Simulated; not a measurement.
Consider this model of amorphous Si14O34H2 on silicon (001). The first 40 atoms are the crystal; the cell repeats, so the film has two interfaces. The lateral cell is the crystal's; the film's thickness and make-up were set by hand, and it can trade atoms with the crystal's faces.

The film was packed at random, melted and quenched on the CHGNet potential while the crystal's atoms were held, annealed with the faces free, and all was then relaxed with DFT. O atoms were pushed apart under 1.9 Å during the dynamics, to hinder bonds among them. The hot cell started wider than the set density and was brought back towards it in steps. It is the lowest in DFT energy of 4 quenches. It is a model cell: composition and starting density were chosen by hand. No dispersion term was used.

The numbers are results of PBE, scalar-relativistic without spin-orbit coupling (plane waves to 420 eV, PAW), not measurements. Sampling: the zone centre alone; Fermi-Dirac width 0.01 eV; collinear spin, started from moments on atoms (at the end a net moment of 0.0 μB, with unpaired spins of both signs, a broken-symmetry state; no other order was tried). On the 2D mesh stress components reach 1.0 GPa and force components 0.11 eV/Å. The crystal spans z = 26.5 to 12.7 Å across the cell's face (c = 27.0 Å).

The quench (nominally 610 K/ps over its main leg) was far faster than any real one, so the model tends to hold more defects than a real film. Values belong to this one cell and scatter from quench to quench.

log10 of the states by slice (weights in the atoms' Voronoi cells, binned by the atoms' height, so slices without atoms are blank; states per eV and 1 Å slice, plus 0.01; Gaussian width 0.15 eV), x = z in Å, y = E - EF in eV:

```
|787788088857755566665445466|
|797788088868865344543334366|
|797788088978865435834433356|
|787788088868855435833422246|
|787688088857754212401101145|
|787688088857754210000001246|
|687788088867754234342001145|
|686677078857753356574121145|
|586677077756642234452001135|
|465577077756531100000000023|
|364465055534421012230000013|
|475565055434521245563110024|
|475566056646642245563110023|
|685676067546632011120000034|
|796787067667743100000001146|
|686776066768744100000000135|
|687789088867653100100000135|
|688899099968754224621000135|
|587788088868754346943211145|
|686787077757653345742101156|
|687787077867654466663011145|
|686787077857765576763012256|
|687788088858766555552113367|
|687788088867665757675434367|
|687688088857676888877657477|
|676688088856787888978778697|
|776688088747788988978879798|
|776677077657888988978879798|
```
Scale: ten equal steps from -2.000 (start of '0') to 0.8160 (end of '9'), in the order '0123456789'; x runs from 0.500 to 26.5, y from -4.00 (bottom) to 2.75 (top).

The film has filled gap states; no band offsets are read from this model.
